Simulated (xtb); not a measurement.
xtb 6.7.1, GFN2-xTB: a series of growing systems, each on 32 threads, 1 BLAS thread.

| Item | Value |
|---|---|
| run flags | --hess |
| method | GFN2-xTB |
| --acc | 1 (default) |
| --etemp (K) | 300 (default) |
| detailed input (--input) | none: broydamp=0.4 (default) |

Hardware: Intel Xeon 6 (Granite Rapids), 96 cores on 1 socket, 2 hardware threads a core, 3 L3 cache groups, 3 NUMA nodes.

Times are wall-clock medians of two to five runs, from launch to exit, with nothing else on the machine. Unless noted, each process is bound to its own block of adjacent cores. Build: conda-forge: gfortran, OpenMP (GNU), OpenBLAS with its own threads. Other compilers and libraries give other times. Scratch files lie in a memory file system.

Measured:

```json
[
 {"system": "all-trans C4H10 (CCCC), 14 atoms", "basis functions": "26", "valence electrons": "26", "SCC iterations of the first single point": "8", "wall time": "0.0630 s", "peak memory": "0.19 GiB"},
 {"system": "all-trans C8H18 (CCCCCCCC), 26 atoms", "basis functions": "50", "valence electrons": "50", "SCC iterations of the first single point": "8", "wall time": "0.177 s", "peak memory": "0.19 GiB"},
 {"system": "all-trans C16H34 (CCCCCCCCCCCCCCCC), 50 atoms", "basis functions": "98", "valence electrons": "98", "SCC iterations of the first single point": "8", "wall time": "0.587 s", "peak memory": "0.19 GiB"},
 {"system": "all-trans C24H50 (CCCCCCCCCCCCCCCCCCCCCCCC), 74 atoms", "basis functions": "146", "valence electrons": "146", "SCC iterations of the first single point": "8", "wall time": "1.38 s", "peak memory": "0.29 GiB"},
 {"system": "all-trans C32H66 (CCCCCCCCCCCCCCCCCCCCCCCCCCCCCCCC), 98 atoms", "basis functions": "194", "valence electrons": "194", "SCC iterations of the first single point": "8", "wall time": "2.58 s", "peak memory": "0.48 GiB"}
]
```

Still to run:

```tsv
system	basis functions	valence electrons
all-trans C48H98 (CCCCCCCCCCCCCCCCCCCCCCCCCCCCCCCCCCCCCCCCCCCCCCCC), 146 atoms	290	290
all-trans C64H130, 194 atoms	386	386
```

Q: Extrapolate to the larger systems: what do they cost?

A: The two largest measured give a power of ln(2.58/1.38) / ln(98/74) = 2.23 in the count of atoms; the table sets what it predicts beside the runs.

```tsv
system	time by that power	SCC iterations of the first single point	wall time	peak memory
all-trans C48H98 (CCCCCCCCCCCCCCCCCCCCCCCCCCCCCCCCCCCCCCCCCCCCCCCC), 146 atoms	6.3 s	8	7.41 s	0.82 GiB
all-trans C64H130, 194 atoms	12 s	8	16.0 s	1.3 GiB
```

From the smallest system to the largest the time grows as the power 2.1 of the count of atoms; from step to step the powers are 1.7, 1.8, 2.2, 2.2, 2.6, 2.7. In the smallest, launch, exit and the like take 0.021 s of the 0.063 s. The largest part is Hessian by displaced gradients (48 %) in the smallest system and still the same (77 %) in the largest.
